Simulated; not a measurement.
Cell and atoms of liquid or glassy (it is in mid-quench) Si₄₀O₂₀: The frame is taken from the quench, at a set temperature of 1440 K (mean kinetic temperature of the ramp that ends there 1724 K), run with the CHGNet potential and a short-range wall. O atoms were pushed apart under 1.9 Å during the dynamics, to hinder bonds among them. The volume is set by the preparation, not predicted. It is a model cell: composition and starting density were chosen by hand, and all elements were melted together. Formal charges leave 120 electrons over. Levels lie close to the Fermi energy in this frame, and no moments were tried. The stretch lasted under a few ps.

```
OSi2
1.0
   10.35762     0.00000     0.00000
    0.00000    10.35762     0.00000
    0.00000     0.00000    10.35762
Si O
40 20
Direct
  0.73982   0.53047   0.52153
  0.81658   0.03642   0.85963
  0.42229   0.04503   0.79727
  0.49397   0.57954   0.09719
  0.56527   0.33527   0.64742
  0.74111   0.11348   0.67176
  0.82145   0.25621   0.07072
  0.77630   0.05535   0.17444
  0.28611   0.99131   0.94186
  0.67978   0.62545   0.88745
  0.14523   0.56737   0.20826
  0.17997   0.24222   0.74216
  0.15588   0.46681   0.66913
  0.18423   0.19469   0.98028
  0.88990   0.80768   0.27355
  0.65206   0.44448   0.03391
  0.33775   0.57795   0.74938
  0.02527   0.97894   0.92056
  0.26344   0.60426   0.01201
  0.11411   0.48263   0.87651
  0.05846   0.82099   0.08959
  0.92094   0.28122   0.44067
  0.08742   0.96985   0.66045
  0.02026   0.13833   0.10139
  0.50458   0.48076   0.88323
  0.96922   0.04223   0.30093
  0.40649   0.24510   0.04107
  0.63175   0.12173   0.35403
  0.01727   0.67072   0.90813
  0.89665   0.43947   0.11533
  0.54799   0.60888   0.30900
  0.30018   0.46297   0.45735
  0.38846   0.81326   0.67657
  0.37684   0.80612   0.06490
  0.83263   0.66370   0.04650
  0.92689   0.75389   0.58939
  0.61283   0.14863   0.92572
  0.39712   0.20936   0.44110
  0.56225   0.81280   0.91662
  0.49450   0.85240   0.38868
  0.43825   0.82607   0.52667
  0.85950   0.42579   0.47197
  0.51160   0.23111   0.33050
  0.60968   0.75040   0.32575
  0.45810   0.24649   0.58348
  0.69047   0.54042   0.37033
  0.61502   0.97379   0.40066
  0.65109   0.46999   0.62586
  0.20551   0.55161   0.34993
  0.70012   0.26949   0.72213
  0.09635   0.13506   0.67559
  0.78149   0.15295   0.49094
  0.80920   0.63543   0.61660
  0.04353   0.45018   0.17285
  0.93980   0.79147   0.43225
  0.50137   0.11662   0.04115
  0.28570   0.31373   0.39921
  0.51021   0.18618   0.79730
  0.45368   0.53714   0.42771
  0.52565   0.91535   0.80015
```

Method: PBE, scalar-relativistic without spin-orbit coupling (plane waves to 420 eV, PAW). Sampling: the zone centre alone; Fermi-Dirac width 0.1 eV; no spin polarisation. One k-point is coarse where levels lie close to the Fermi energy, as here: forces can move by some tenths of an eV/Å on a denser mesh.

### Question
What static pressure (without the ions' kinetic part) does the frame have on this sampling and cutoff?

### Answer
1.82 GPa

### Question
Which atoms bear the largest forces, and how large is the r.m.s. force component?

### Answer
Si5 (5.61 eV/Å along [0.43, 0.31, 0.85]), Si40 (4.66 eV/Å along [0.45, 0.50, -0.74]), Si1 (4.58 eV/Å along [0.62, -0.16, -0.76]), Si31 (4.14 eV/Å along [0.22, -0.80, 0.55]), Si3 (3.53 eV/Å along [-0.21, 0.10, -0.97]), O58 (3.51 eV/Å along [-0.25, -0.73, 0.64]), Si9 (3.37 eV/Å along [-0.72, -0.32, 0.62]), O48 (3.34 eV/Å along [-0.92, -0.39, 0.06]). The r.m.s. component is 1.38 eV/Å.
